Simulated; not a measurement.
The starting structures come from a database of crystals and need not be the phases stable at ambient conditions.

 Where the default PAW files enter, the runs use the earlier of the program's two default sets.

By PBEsol, the system below comes out a metal.

```
CELL_PARAMETERS angstrom
      3.53498     0.00000     0.00000
      0.00000     3.53498     0.00000
      1.76749    -1.76749     1.76749
ATOMIC_POSITIONS crystal
  Hf 0.00000 0.00000 0.00000
```

Space group of this cell: Im-3m, bcc (W type). The cell is taken as given; by PBEsol its mean pressure is -3.8 GPa.

The numbers are results of PBEsol (plane waves, PAW), not measurements.

The current runs along the normal of the first two printed vectors; no spin-orbit coupling. Scaled by the factor s: all lengths (ions clamped). Meshes 32×32×32 and 26×26 across the current in all rows.

```tsv
s	mean pressure (GPa)	ballistic conductance per area (both spins) (× 10¹⁵ S/m²)
0.98	2.5	1.53
1.00	-3.8	1.45
1.02	-8.8	?
```

**Question.** Take the slope of the ballistic conductance per area (both spins) against ln s from the two given rows, extrapolate to s = 1.02, and say what the run there gives.

**Answer.** Slope = (1.53 − 1.45) / ln 0.98 = -3.96 × 10¹⁵ S/m². The line gives 1.45 + (-3.96) × ln 1.02 = 1.37 × 10¹⁵ S/m². The run gives 1.38 × 10¹⁵ S/m², which agrees with the line within the rounding of the values.
